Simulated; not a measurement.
Li on the 1x1 (100) surface of rock-salt TiC (cut with top plane C + Ti), one in a 1x1 cell, energies for each (9.4 Å²). Energies are against an atom of bcc Li, without zero-point or thermal terms; each row is named by its start.

All values below come from PBE (plane waves to 420 eV, PAW).

Set-up: 9 atoms, 6.6 Å thick at the start under the adsorbate (thin: gaps and levels are the slab's own); mesh 10x10x1; 0.1 eV smearing; dipole correction on; 4 atoms held, the rest relaxed; each run with such symmetry as its start has; no spin, no spin-orbit, no U, no dispersion correction.

A negative adsorption energy means that the adsorbate is more stable on the surface than in its reference. Heights count from the host atoms within 0.3 Å of the top one.

```tsv
starting site	E_ads (eV)	height (Å)	nearest host atom (Å)	bonded to	Δ work function (eV)	lateral drift (Å)
top C	-0.28	2.14	C 2.07	C + 4 Ti	-0.62	0.0
top Ti	0.43	2.99	Ti 3.07	Ti	-0.62	0.0
hollow C-C-Ti-Ti	-0.03	2.05	C 2.46	2 C + 2 Ti	-0.90	0.0
bridge C-Ti (span 2.2 Å)	-0.28	2.14	C 2.07	C + 4 Ti	-0.62	1.1
```
